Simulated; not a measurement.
**Stackings of GaN-ML on WSe2**

Shifts are of the upper layer in fractions of its own cell; each row is held in its registry by symmetry or ends near it. The vacuum step is the top level less the bottom one. Sheets (WSe2 trigonal-prismatic (1H); GaN-ML a predicted or substrate-bound sheet, here free; layers strained to one cell).

All values below come from PBE+D3(BJ) (plane waves to 420 eV, PAW). Scalar-relativistic, without spin–orbit coupling; with elements this heavy it can move edges by tenths of an eV. A dipole correction is on.

```tsv
registry and contact	space group	spacing (Å)	energy over the lowest (meV/Å²)	vacuum step (eV)	PBE gap (eV)
antiparallel, no shift; facing Ga atop Se	P3m1	3.14	0.0	+0.38	1.67
antiparallel, shifted by (1/3,2/3); facing N atop Se	P3m1	3.64	9.3	-0.08	1.53
antiparallel, shifted by (2/3,1/3); facing atoms over hollows or bridges	P3m1	3.16	2.5	-0.09	1.63
parallel, no shift; facing N atop Se	P3m1	3.60	9.1	-0.11	1.50
parallel, shifted by (1/3,2/3); facing Ga atop Se	P3m1	3.16	1.1	+0.31	1.54
parallel, shifted by (2/3,1/3); facing atoms over hollows or bridges	P3m1	3.16	2.0	+0.01	1.68
```
